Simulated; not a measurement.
**Response to strain in BAs**

The reference is BAs in the zinc blende structure (space group F-43m, No. 216; a = 4.809 Å). Axes: x, y, z lie along the cube axes.

Strains are applied to the cell and any free atomic positions relax; under biaxial strain the out-of-plane vector relaxes too; under stress the whole cell relaxes.

Level of theory: PBE/PAW, spin-orbit coupling left out, earlier PAW set.

Notes on the quantities. electron mass: principal values; energy relative to the base: free energy F.

| variant | electron mass | space group | band gap | energy relative to the base |
|---|---|---|---|---|
| base | 0.22, 0.22, 1.1 mₑ (off the special points) | F-43m (No. 216) | 1.21 eV | 0 meV/atom |
| biaxial strain −2.40 %, plane normal [001], relaxed out of plane | 0.21, 0.22, 1.1 mₑ (off the special points) | I-4m2 (No. 119) | 0.90 eV | +16 meV/atom |
| biaxial strain −2.16 %, plane normal [001], relaxed out of plane | 0.21, 0.22, 1.2 mₑ (off the special points) | I-4m2 (No. 119) | 0.93 eV | +13 meV/atom |
| biaxial strain +2.27 %, plane normal [110], relaxed out of plane | 0.22, 0.22, 1.1 mₑ (off the special points) | Imm2 (No. 44) | 1.06 eV | +15 meV/atom |
| biaxial strain +2.68 %, plane normal [111], relaxed out of plane | 0.18, 0.31, 1.3 mₑ (off the special points) | R3m (No. 160) | 1.10 eV | +20 meV/atom |
| uniaxial strain ε_xx = +2.63 % | 0.22, 0.22, 1.1 mₑ (off the special points) | I-4m2 (No. 119) | 1.04 eV | +7.8 meV/atom |
| tensor shear ε_yz = +0.55 % | 0.19, 0.26, 1.2 mₑ (off the special points) | Imm2 (No. 44) | 1.16 eV | +0.8 meV/atom |
| tensor shear ε_xy = −0.66 % | 0.18, 0.27, 1.2 mₑ (off the special points) | Imm2 (No. 44) | 1.14 eV | +1.1 meV/atom |
| uniaxial stress, 2 GPa tension along z | 0.22, 0.22, 1.1 mₑ (off the special points) | I-4m2 (No. 119) | 1.14 eV | +0.7 meV/atom |
| uniaxial stress, 8 GPa compression along x | 0.21, 0.21, 1.0 mₑ (off the special points) | I-4m2 (No. 119) | 0.58 eV | +12 meV/atom |

A biaxial case was relaxed in a doubled cell and then solved in the primitive one. Masses are band curvatures over ±0.01 Å⁻¹ around the edge. Stability under load was not tested beyond the relaxation. k-point labels follow each cell's own Brillouin zone.
